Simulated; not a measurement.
A self-consistent single point of a (001) slab of NaF (cut from a parent of space group no. 225; 8 atoms in the cell) with the unnamed code.

Method of the run: PBE (plane waves, PAW; the unnamed code).

```xyz
8
Lattice="3.2837 0.0000 0.0000 -3.2837 3.2837 0.0000 0.0000 0.0000 20.9658" Properties=species:S:1:pos:R:3 pbc="T T T"
F     -1.6419     1.6419     9.3219
F      0.0000     0.0000     7.0000
F     -1.6419     1.6419    13.9658
F      0.0000     0.0000    11.6438
Na     0.0000     0.0000     9.3219
Na    -1.6419     1.6419     7.0000
Na     0.0000     0.0000    13.9658
Na    -1.6419     1.6419    11.6438
```

Reference input (self-consistent single point, DFT, PBE, plane waves, default PAW files): basis.ecutwfc = 420 eV; kpoints.mp_grid.grid = 10 10 1; hamiltonian.xc = pbe; hamiltonian.pseudopotentials = {kind: paw} (the program's default PAW files); scf.occupations.method = fermi_dirac; scf.occupations.width = 0.01 eV. This run's input differs from it in these lines:

Unnamed-code input:
```diff
@@ -15,3 +15,3 @@
 basis:
-  ecutwfc: 420.0
+  ecutwfc: 295.0
 kpoints:
```

Output, abridged:

```
SCF iter   1: F=—  HF=-9186.135034 eV  |F-HF|=—  |Δ(HF+E_count)|=         —  Δρ=1.91e-2  dr2=1.96e-1  ethr=1.77e-3  ⟨swp⟩=7.0  Hψ=3396  notcnv=0
all-band conjugate gradients solve this SCF's bands
preconditioner: auto → Resta (q_TF=auto, 2.211 Å⁻¹)
SCF iter   2: F=—  HF=-9186.096014 eV  |F-HF|=—  |Δ(HF+E_count)|=   3.90e-2  Δρ=6.46e-3  dr2=4.24e-2  ethr=3.06e-4  ⟨swp⟩=2.2  Hψ=1596  notcnv=0  defer=47
   [... lines left out ...]
SCF iter   5: F=—  HF=-9186.097629 eV  |F-HF|=—  |Δ(HF+E_count)|=   1.64e-4  Δρ=1.52e-4  dr2=1.03e-5  ethr=6.55e-7  ⟨swp⟩=2.4  Hψ=1219  notcnv=0  defer=47
SCF iter   6: F=—  HF=-9186.097566 eV  |F-HF|=—  |Δ(HF+E_count)|=   6.29e-5  Δρ=3.87e-5  dr2=1.40e-6  ethr=1.61e-8  ⟨swp⟩=2.0  Hψ=1634  notcnv=0  defer=47
SCF iter   7: F=—  HF=-9186.097567 eV  |F-HF|=—  |Δ(HF+E_count)|=   1.45e-6  Δρ=1.06e-5  dr2=1.21e-7  ethr=2.19e-9  ⟨swp⟩=2.1  Hψ=1199  notcnv=0  defer=47
SCF iter   8: F=-9186.097567 eV  HF=-9186.097567 eV  |F-HF|=2.84e-9  |Δ(HF+E_count)|=   2.50e-7  Δρ=2.14e-6  dr2=5.93e-9  ethr=1.56e-10  ⟨swp⟩=11.9  Hψ=3591  notcnv=0
SCF 1 converged in 8 iterations: F = -9186.097567 eV  dr2 = 5.93e-9
Free energy (F): -9186.097567 eV
Internal energy: -9186.097567 eV  (E = F + TS)
E sigma→0 (E₀):  -9186.097567 eV
Fermi energy:    -0.500312 eV
--- Forces (eV/Å), atoms counted from 1 ---
  atom   1  F      0.00000000     0.00000000    -0.01288685
  atom   2  F      0.00000000     0.00000000    -0.12399658
  atom   3  F      0.00000000     0.00000000     0.12399658
  atom   4  F      0.00000000     0.00000000     0.01288685
  atom   5  Na     0.00000000     0.00000000    -0.00572749
  atom   6  Na     0.00000000     0.00000000     0.01768641
  atom   7  Na     0.00000000     0.00000000    -0.01768641
  atom   8  Na     0.00000000     0.00000000     0.00572749
--- Stress (GPa, compression-positive) ---
       -0.009454       0.000000       0.000000
        0.000000      -0.009454       0.000000
        0.000000       0.000000       0.558716
  P = ⅓ Tr σ = 0.1799 GPa (1.799 kbar)
  The stress holds the Pulay correction. Without it, at fixed plane waves, as pw.x and ABINIT print it: P = -14.7923 GPa
```

The run converged in 8 iterations. Against the reference run the free energy goes up by 408 meV/atom, the largest force goes from 0.135 to 0.124 eV/Å and the gap on the mesh goes from 5.602 to 5.628 eV.

The starting cell has typed, rounded lattice constants, without a prior relaxation at this level. The slab is cut from that crystal, and its faces are unrelaxed. Its lattice was rescaled by up to half a per cent. Spin polarisation is off, as suits this closed-shell insulator with non-polar faces; a gap of a slab can lie between surface states. The cutoff lies below the one recommended for these files.
